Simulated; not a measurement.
## Effect of Ce interstitial (started 1.90 Å from the nearest host atom) on CeO2

Start from an 18-atom supercell of CeO₂ in the fluorite structure (space group Fm-3m, No. 225; a = 5.464 Å) at its relaxed geometry.

Modification: one Ce atom is added in an open site, starting 1.90 Å from the nearest host atom, atoms relaxed at fixed cell, starting from a slightly rattled geometry.

Computed with Kohn–Sham DFT with the PBE functional, run with PAW and 420 eV plane waves, scalar-relativistic without spin-orbit coupling. Settings: 5×4×5 k-points, 0.01 eV Fermi–Dirac smearing.

```tsv
quantity	base	changed	shift
pressure	0.0 GPa	23.1 GPa	+23.1 GPa
largest displacement of a host atom from its site in the perfect cell	–	0.27 Å	–
final site of the added atom	–	8 O at 2.34–2.35 Å (cubic)	–
```

Other magnetic orders, which the real material may have, were not ruled out. The 4f electrons are in the valence with no U and their state was not checked, so volumes and moments can be off. The cell is small, so the values are those of an ordered compound at a high defect concentration; dilute-limit values will differ. A case with no gap was solved on a k-mesh chosen for an insulator, which is coarse for it. Seeded moments were not kept for the base. No Hubbard U is applied, and correlation can decide whether such a compound is a metal. Spin-polarised in the final run: Ce interstitial (started 1.90 Å from the nearest host atom); the other runs are not. The defect cell is spin-polarised and ends with 4.0 μB.
